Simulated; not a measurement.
O vacancy + Sc on the Hf site + Sc on the Hf site (monoclinic HfO2 host)

Calculation: PBE, PAW (plane waves to 420 eV). The supercell holds 96 host sites (2×2×2 repeats of a cell of 12 atoms), with a 2×2×2 shifted k-point sampling for the final energies. Sites at the start: the O(1) site; Hf 2.05 Å away; Hf 2.15 Å away. Energies of charged states are corrected for periodic images (point charge plus alignment at distant sites). Dielectric constants: PBE linear response of the host. Host gap at this level: 4.04 eV. A cell of this size leaves errors of a few tenths of an eV. The semilocal functional narrows the gap, so deep levels can fall outside it. Spin–orbit coupling is left out, which matters for these heavy elements. Each state is the lowest found from its start.

The name describes the start; the neighbours show where the atoms ended.

Charges with a result: +1, 0, −1. Others weren't obtained, and one of them could lie lower, also by skipping a charge.

```
charge         moment (μB)  point group  largest move off a lattice site (Å)  neighbours of the last Sc atom of the defect at the end (Å)  image correction with alignment (eV)
------  ------------------  -----------  -----------------------------------  -----------------------------------------------------------  ------------------------------------
+1*                    1.0            –                                 0.26               O 2.06, O 2.07, O 2.09, O 2.13, O 2.22, O 2.27                                     –
0       not spin-polarised           C1                                 0.26               O 2.06, O 2.07, O 2.10, O 2.13, O 2.22, O 2.27                                  0.00
−1                     1.0           C1                                 0.13               O 2.07, O 2.08, O 2.14, O 2.15, O 2.28, O 2.29                                  0.53
```

* At this level the carrier isn't localised at the defect: at charge +1 holes occupy the valence band. Such a state is shallow or no state of the defect, and this cell gives it no level.

Point groups are those of the whole cell at tolerances of 0.03 and 0.1 Å ("near" where only the looser one holds); none is given for unsettled states.

Transition levels above the valence-band maximum: ε(0/−1) = 3.25 eV. On the lower envelope of the bound states, inside the gap: (0/−1) at 3.25 eV.

Flagged in the runs: a host whose relaxation on this sampling wasn't shown to rest, a strain field that reaches the edge of the cell.

All states together cost around 12 core-hours (rough).
